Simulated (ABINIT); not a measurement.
# ABINIT run on WBr₆ (R-3, 7 atoms in the cell): self-consistent single point

Level of theory: LDA (PW92), norm-conserving pseudopotentials (PseudoDojo nc-sr-04 LDA standard) (plane waves; ABINIT).

The input file:

```
# WBr6, PseudoDojo nc-sr-04 LDA standard
pp_dirpath "./"
pseudos "W.upf, Br.upf"
acell 3*1.0 Angstrom
rprim
         3.2802350922    1.8938448435    5.9655099270
        -3.2802350922    1.8938448435    5.9655099270
         0.0000000000   -3.7876889969    5.9655101461
natom 7
ntypat 2
znucl 74 35
typat 1 2 2 2 2 2 2
xcart
         0.0000000000    0.0000000000    0.0000000000
        -2.3995965441   -3.5245557573   19.8630052656
         2.3995965441    3.5245570615   13.9565350155
         4.2521537583   -0.3158325384   19.8630051419
        -4.2521537583    0.3158338426   13.9565351392
        -1.8525572142    3.8403905937   19.8630049816
         1.8525572142   -3.8403892895   13.9565352995
ecut 35 Ha
occopt 3
tsmear 0.00036749
nband 36
kptopt 1
ngkpt 3 3 3
nshiftk 1
shiftk 0 0 0
nstep 60
tolvrs 1.0e-10
prtwf 0
prtden 0
```

Log, with long lists cut:

```
 Symmetries : space group R-3 (#148); Bravais hR (rhombohedral)

 -outvars: echo values of preprocessed input variables --------
            acell      1.8897261329E+00  1.8897261329E+00  1.8897261329E+00 Bohr
             ecut      3.50000000E+01 Hartree
              ixc       -1012
         kptrlatt        3    0    0      0    3    0      0    0    3
          kptrlen      3.71924759E+01
            natom           7
            nband          36
            ngfft          72      72      72
             nkpt           6
            nstep          60
             nsym           6
           ntypat           2
           occopt           3
            rprim      3.2802350922E+00  1.8938448435E+00  5.9655099270E+00
                      -3.2802350922E+00  1.8938448435E+00  5.9655099270E+00
                       0.0000000000E+00 -3.7876889969E+00  5.9655101461E+00
          spgroup         148
           tolvrs      1.00000000E-10
           tsmear      3.67490000E-04 Hartree
            typat      1  2  2  2  2  2  2
             xred      0.0000000000E+00  0.0000000000E+00  0.0000000000E+00
                       2.2963000119E-01  6.1673999949E-01  9.1559999818E-01
                       7.7036999881E-01  3.8326000051E-01  8.4400001821E-02
                       9.1559999818E-01  2.2963000119E-01  6.1673999949E-01
                       8.4400001821E-02  7.7036999881E-01  3.8326000051E-01
                       6.1673999949E-01  9.1559999818E-01  2.2963000119E-01
                       3.8326000051E-01  8.4400001821E-02  7.7036999881E-01
            znucl       74.00000   35.00000

== DATASET  1 ==================================================================

 Real(R)+Recip(G) space primitive vectors, cartesian coordinates (Bohr,Bohr^-1):
 R(1)=  6.1987460  3.5788481 11.2731800  G(1)=  0.0806615  0.0465699  0.0295687
 R(2)= -6.1987460  3.5788481 11.2731800  G(2)= -0.0806615  0.0465699  0.0295687
 R(3)=  0.0000000 -7.1576949 11.2731804  G(3)=  0.0000000 -0.0931398  0.0295687
 Unit cell volume ucvol=  1.5005302E+03 bohr^3
 Angles (23,13,12)=  5.53172090E+01  5.53172090E+01  5.53172090E+01 degrees

 getcut: wavevector=  0.0000  0.0000  0.0000  ngfft=  72  72  72
         ecut(hartree)=     35.000   => boxcut(ratio)=   2.02499

12 -1012 3 -1 1380                            pspcod,pspxc,lmax,lloc,mmax
     nproj     2     2     2     2

12 -1012 2 -1 1084                            pspcod,pspxc,lmax,lloc,mmax
     nproj     2     2     2     0

   4.07270443E+03                                ecore*ucvol(ha*bohr**3)

_setup2: Arith. and geom. avg. npw (full set) are   14839.815   14839.812

--- !BeginCycle
solver: {iscf: 7, nstep: 60, nline: 4, wfoptalg: 0, }
tolerances: {tolvrs: 1.00E-10, }
...

     iter   Etot(hartree)      deltaE(h)  residm     vres2
 ETOT  1  -170.37563528698    -1.704E+02 4.212E-02 2.856E+03
 ETOT  2  -167.75738183583     2.618E+00 4.518E-02 3.277E+04
 ETOT  3  -170.71178681354    -2.954E+00 8.133E-03 1.514E+02
 ETOT  4  -170.72186295376    -1.008E-02 2.447E-03 3.029E+01
 ETOT  5  -170.72374100956    -1.878E-03 2.104E-03 1.329E+01
 ETOT  6  -170.72499055993    -1.250E-03 7.522E-04 1.331E-01
   [... 3 lines left out ...]
 ETOT 10  -170.72499733760    -2.020E-08 3.596E-04 5.394E-06
 ETOT 11  -170.72499733807    -4.712E-10 4.341E-04 4.684E-08
 ETOT 12  -170.72499733807     3.922E-12 2.733E-04 2.573E-09
 ETOT 13  -170.72499733808    -8.129E-12 3.042E-04 1.526E-10
 ETOT 14  -170.72499733807     8.583E-12 1.707E-04 8.719E-12

 At SCF step   14       vres2   =  8.72E-12 < tolvrs=  1.00E-10 =>converged.

 Cartesian components of stress tensor (hartree/bohr^3)
  sigma(1 1)=  8.58279113E-05  sigma(3 2)=  2.13069146E-13
  sigma(2 2)=  8.58279114E-05  sigma(3 1)=  0.00000000E+00
  sigma(3 3)=  9.12065464E-05  sigma(2 1)=  0.00000000E+00

 ----iterations are completed or convergence reached----

 reduced coordinates (array xred) for    7 atoms
       0.000000000000      0.000000000000      0.000000000000
       0.229630001187      0.616739999487      0.915599998179
       0.770369998813      0.383260000513      0.084400001821
       0.915599998179      0.229630001187      0.616739999487
       0.084400001821      0.770369998813      0.383260000513
       0.616739999487      0.915599998179      0.229630001187
       0.383260000513      0.084400001821      0.770369998813
 cartesian forces (eV/Angstrom) at end:
    1     -0.00000000000000     0.00000000000000     0.00000000000000
    2     -0.22625468146522    -0.00731582766919     0.16235646613925
    3      0.22625468146522     0.00731582766919    -0.16235646613925
    4      0.11946303876599    -0.19228437864998     0.16235647327174
    5     -0.11946303876599     0.19228437864998    -0.16235647327174
    6      0.10679164269923     0.19960022510228     0.16235645816046
    7     -0.10679164269923    -0.19960022510228    -0.16235645816046
 frms,max,avg= 1.4890488E-01 2.2625468E-01   0.000E+00  0.000E+00  0.000E+00 e/A
 length scales=  1.889726132886  1.889726132886  1.889726132886 bohr
              =  1.000000000000  1.000000000000  1.000000000000 angstroms
 Fermi (or HOMO) energy (hartree) =   0.06117   Average Vxc (hartree)=  -0.32658
 Eigenvalues (hartree) for nkpt=   6  k points:
 kpt#   1, nband= 36, wtk=  0.03704, kpt=  0.0000  0.0000  0.0000 (reduced coord)
  -2.72042   -1.40030   -1.40026   -1.40026   -0.49280   -0.46056   -0.46056   -0.45700
  -0.45475   -0.45475   -0.13124   -0.09514   -0.09514   -0.09153   -0.07826   -0.07826
  -0.06432   -0.06432   -0.05385   -0.01755    0.00408    0.01926    0.01926    0.02771
   0.02771    0.03668    0.03668    0.04023    0.07208    0.08674    0.08674    0.20245
   0.20245    0.24222    0.29766    0.32745
      occupation numbers for kpt#   1
   2.00000    2.00000    2.00000    2.00000    2.00000    2.00000    2.00000    2.00000
   2.00000    2.00000    2.00000    2.00000    2.00000    2.00000    2.00000    2.00000
   2.00000    2.00000    2.00000    2.00000    2.00000    2.00000    2.00000    2.00000
   2.00000    2.00000    2.00000    2.00000    0.00000    0.00000    0.00000    0.00000
   0.00000    0.00000    0.00000    0.00000
 prteigrs : prtvol=0 or 1, do not print more k-points.

--- !EnergyTerms
comment             : Components of total free energy in Hartree
kinetic             :  4.61440172694083E+01
hartree             :  4.26639431835564E+01
xc                  : -4.72402657163679E+01
Ewald energy        : -9.60814946804452E+01
psp_core            :  2.71417686310414E+00
local_psp           : -1.45491160429084E+02
non_local_psp       :  2.65657861717608E+01
internal            : -1.70724997338067E+02
'-kT*entropy'       :  8.50845670997490E-16
total_energy        : -1.70724997338067E+02
total_energy_eV     : -4.64566343706363E+03
band_energy         : -2.05781971402116E+01
...

-Cartesian components of stress tensor (GPa)         [Pressure= -2.5779E+00 GPa]
- sigma(1 1)=  2.52514391E+00  sigma(3 2)=  6.26870964E-09
- sigma(2 2)=  2.52514391E+00  sigma(3 1)=  0.00000000E+00
- sigma(3 3)=  2.68338879E+00  sigma(2 1)=  0.00000000E+00

 Calculation completed.
```

The run converged in 14 iterations.

The starting cell comes from a database of computed structures (which also holds hypothetical and non-ambient phases and stackings), without a prior relaxation at this level.

Cost on one core of a shared machine: roughly 2 min.
